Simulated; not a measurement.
## A computed series for LiNbO3: pressure series

Take LiNbO3 in its paraelectric high-temperature structure (space group R-3c, No. 167) as the base. Symmetry holds Li in the oxygen planes here; the room-temperature phase is the polar, ferroelectric R3c one, which this series does not cover.

```xyz
10
Lattice="2.6115 1.5077 4.5983 -2.6115 1.5077 4.5983 0.0000 -3.0155 4.5983" Properties=species:S:1:pos:R:3 pbc="T T T"
Li     0.0000     0.0000    10.3463
Li     0.0000     0.0000     3.4488
Nb     0.0000     0.0000     0.0000
Nb     0.0000     0.0000     6.8975
O     -0.6248     1.5077     8.0471
O      0.6248    -1.5077     5.7479
O     -0.9933    -1.2950     8.0471
O      0.9933     1.2950     5.7479
O      1.6182    -0.2128     8.0471
O     -1.6182     0.2128     5.7479
```

Cell and atoms are relaxed at each pressure.

Levels (PAW): PBE (420 eV, spin-orbit coupling left out); r2SCAN (500 eV, no spin-orbit coupling).

The base cell above is that of PBE; each level relaxes its own structures.

| case | shift of the gap caused by the change, PBE | shift of the gap caused by the change, r2SCAN |
|---|---|---|
| pressure −2 GPa | -0.05 eV | -0.04 eV |
| pressure −1 GPa | -0.02 eV | -0.02 eV |
| pressure 0.3 GPa | +0.01 eV | +0.01 eV |
| pressure 0.7 GPa | +0.02 eV | +0.02 eV |
| pressure 1.5 GPa | +0.03 eV | +0.03 eV |
| pressure 3 GPa | +0.06 eV | +0.07 eV |
| pressure 5 GPa | +0.10 eV | +0.10 eV |
| pressure 7.5 GPa | +0.14 eV | +0.14 eV |
| pressure 10 GPa | +0.17 eV | +0.16 eV |

The two levels differ by at most about 0.02 eV. They put the cases in the same order.

Load acts through the strain it causes; cell and atoms are relaxed under it. Stability against distortions was not tested. Competing high-pressure phases were not computed.
